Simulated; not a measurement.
**Mg3Sb2, pressure series**

Start from Mg$_{3}$Sb$_{2}$ (space group P-3m1, No. 164; a = 4.596 Å, c = 7.272 Å).

Cell and atoms are relaxed at each pressure.

Computed with an electronic-structure code, PBE, PAW, cutoff 420 eV, scalar-relativistic without spin-orbit coupling.

Notes on the quantities. enthalpy: H = E + PV relative to the base's energy.

| case | enthalpy | volume per atom | band gap |
|---|---|---|---|
| base | – | 26.60 Å³ | 0.15 eV |
| pressure −2 GPa | -0.34 eV/atom | 28.08 Å³ | 0.12 eV |
| pressure −1 GPa | -0.17 eV/atom | 27.29 Å³ | 0.14 eV |
| pressure 1.8 GPa | +0.29 eV/atom | 25.57 Å³ | 0.17 eV |
| pressure 4.2 GPa | +0.67 eV/atom | 24.46 Å³ | 0.15 eV |
| pressure 9 GPa | +1.37 eV/atom | 22.78 Å³ | zero |
| pressure 18 GPa | +2.59 eV/atom | 20.66 Å³ | zero |
| pressure 30 GPa | +4.06 eV/atom | 18.81 Å³ | zero |
| pressure 45 GPa | +5.75 eV/atom | 17.23 Å³ | zero |
| pressure 60 GPa | +7.30 eV/atom | 16.09 Å³ | zero |

Spin-orbit coupling, missing from the scalar runs, can matter with Sb. Load acts through the strain it causes; cell and atoms are relaxed under it. Whether these cells are dynamically stable was not tested. No other phases were tried under pressure. All final runs are without spin polarisation. A zero or small gap of Mg3Sb2 can be the functional's error rather than a property of the material.
